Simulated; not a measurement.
# BaTiO3: Ti vacancy, symmetric start

The parent structure is a 15-atom supercell of BaTiO$_{3}$ (space group P4mm, No. 99; a = 3.9554 Å, c = 4.0442 Å) at its relaxed geometry.

Modification: one Ti atom is removed, atoms relaxed at fixed cell.

Method: DFT with PBEsol, PAW potentials and a 420 eV plane-wave cutoff, spin-orbit coupling left out. Γ-centred 4×5×5 mesh, Fermi–Dirac width 0.01 eV.

| quantity | base | changed | shift |
|---|---|---|---|
| pressure | 0.0 GPa | 5.4 GPa | +5.4 GPa |
| energy gained by relaxation | – | 0.85 eV | – |
| largest displacement of a host atom from its site in the perfect cell | – | 0.3 Å | – |

Final structure:

```
CELL_PARAMETERS angstrom
      3.95540    -3.95540    -4.04425
      3.95540     3.95540     0.00000
      0.00000    -3.95540     4.04425
ATOMIC_POSITIONS crystal
  Ti 0.52012 0.97344 0.94687
  Ti 0.20037 0.30608 0.61217
  Ba 0.70995 0.30676 0.61351
  Ba 0.36027 0.63979 0.27957
  Ba 0.01048 0.97277 0.94554
  O  0.67684 0.82107 0.64214
  O  0.36023 0.13980 0.27961
  O  0.04360 0.45851 0.91702
  O  0.04160 0.45799 0.44798
  O  0.67877 0.82157 0.11121
  O  0.36021 0.13980 0.77960
  O  0.67877 0.28964 0.11121
  O  0.36021 0.63980 0.77960
  O  0.04160 0.99000 0.44798
```

The magnetic state is the one reached from the starting moments; the real material's order can differ, and small cells can't hold many antiferromagnetic ones. The cell is small, so the values are those of an ordered compound at a high defect concentration; dilute-limit values will differ. A case with no gap was solved on a k-mesh chosen for an insulator, which is coarse for it. The defect cell started in space group Cm and relaxed to the higher symmetry C2/m; no symmetry-breaking start was tried, so it may sit on a saddle. No Hubbard U is applied, and correlation can decide whether such a compound is a metal. Spin-polarised in the final run: Ti vacancy; the other runs are not. The defect cell is spin-polarised and ends with 4.0 μB.
